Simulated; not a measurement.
```yaml
crystal:
  lattice:
    - [4.42679, 0.00000, 0.00000]
    - [-2.21340, 3.83371, 0.00000]
    - [0.00000, 0.00000, 50.71917]
  atoms:
    - { symbol: Hg, position: [0.00000, 0.00000, 0.99936] }
    - { symbol: S, position: [0.00000, 0.00000, 0.05049] }
    - { symbol: Hg, position: [0.33333, 0.66667, 0.06529] }
    - { symbol: S, position: [0.33333, 0.66667, 0.11656] }
    - { symbol: Hg, position: [0.66667, 0.33333, 0.13125] }
    - { symbol: S, position: [0.66667, 0.33333, 0.18254] }
    - { symbol: Hg, position: [0.00000, 0.00000, 0.19720] }
    - { symbol: S, position: [0.00000, 0.00000, 0.24851] }
    - { symbol: Hg, position: [0.33333, 0.66667, 0.26315] }
    - { symbol: S, position: [0.33333, 0.66667, 0.31449] }
    - { symbol: Hg, position: [0.66667, 0.33333, 0.32911] }
    - { symbol: S, position: [0.66667, 0.33333, 0.38046] }
    - { symbol: Hg, position: [0.00000, 0.00000, 0.39506] }
    - { symbol: S, position: [0.00000, 0.00000, 0.44642] }
    - { symbol: Hg, position: [0.33333, 0.66667, 0.46100] }
    - { symbol: S, position: [0.33333, 0.66667, 0.51239] }
    - { symbol: Hg, position: [0.66667, 0.33333, 0.52695] }
    - { symbol: S, position: [0.66667, 0.33333, 0.57835] }
    - { symbol: Hg, position: [0.00000, 0.00000, 0.59289] }
    - { symbol: S, position: [0.00000, 0.00000, 0.64430] }
    - { symbol: Hg, position: [0.33333, 0.66667, 0.65882] }
    - { symbol: S, position: [0.33333, 0.66667, 0.71025] }
    - { symbol: Hg, position: [0.66667, 0.33333, 0.72474] }
    - { symbol: S, position: [0.66667, 0.33333, 0.77619] }
    - { symbol: Hg, position: [0.00000, 0.00000, 0.79065] }
    - { symbol: S, position: [0.00000, 0.00000, 0.84215] }
    - { symbol: Hg, position: [0.33333, 0.66667, 0.85660] }
    - { symbol: Se, position: [0.33333, 0.66667, 0.91025] }
    - { symbol: Hg, position: [0.66667, 0.33333, 0.92801] }
    - { symbol: Se, position: [0.66667, 0.33333, 0.98136] }
```

The numbers are results of PBE (plane waves to 420 eV, PAW), not measurements. No spin–orbit coupling; with elements this heavy it can move edges by tenths of an eV. Its k-point mesh 9×9×1, Fermi–Dirac width 0.01 eV.

**Question.** This cell holds two materials in layers. Name them, and give its gap.

**Answer.** A (111) superlattice of 13 double layers of HgS and 2 of HgSe (both in the zinc blende type), in-plane lattice that of HgSe; the cell holds Hg15S13Se2 (HgS held in this type, which need not be the stable form).
```
Item                                                                                    Value
----------------------------------------------------------------------  ---------------------
strain of bulk HgS held on this lattice, in plane and along the normal  +4.49 %, then -3.31 %
PBE gap of the superlattice over the mesh and listed points off it              under 0.05 eV
```
